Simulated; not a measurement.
A stack in vacuum: Co-slab (√7×√7) on WSe2 (2×2), twisted by 139.1° (WSe2 trigonal-prismatic (1H); the planes next to the gap being Se below and Co above; layers strained to one cell; started ferromagnetic); the local minimum reached from a spacing of 2.9 Å, and another start can end elsewhere.

The numbers are results of PBE+D3(BJ) (plane waves to 420 eV, PAW), not measurements. Spin–orbit coupling is left out; with elements this heavy it can move edges by tenths of an eV. Its k-point mesh 6×6×1, Fermi–Dirac width 0.05 eV. A dipole correction is on.

**Question.** Predict its spacing, binding and band alignment.

**Answer.** 
| Item | Value |
|---|---|
| gap between facing atomic planes | 2.28 Å |
| step of the vacuum level across the stack (top less bottom) | +0.81 eV |
| in-plane strain of Co-slab against the same thin slab relaxed alone | +1.6 % |
| interaction energy of the frozen layers | -90.5 meV/Å² |
| interaction energy without the D3 term at this geometry | -23.0 meV/Å² |
| work functions of the lower and upper faces | 4.17 and 4.99 eV |
| estimate of the barrier from a rigid shift of the sheet's edges | withheld, since binding this strong or this close can mix the sheet's bands with the metal's |
| work function of the free Co-slab face | 4.95 eV |
| electron barrier by the Schottky–Mott rule, from the layers frozen as in the stack | 1.51 eV |
